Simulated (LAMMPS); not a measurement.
Interface speed of Cu (fcc) against its melt at 1220 K on three faces.

All values are model results, not measurements: classical MD, pair style eam, the elements' _smf7.eam files (smf7); code LAMMPS.

```
face           speed
----  --------------
001       18 ± 1 m/s
110   12.0 ± 0.6 m/s
111    9.1 ± 0.8 m/s
```

Errors shown are sampling errors alone.
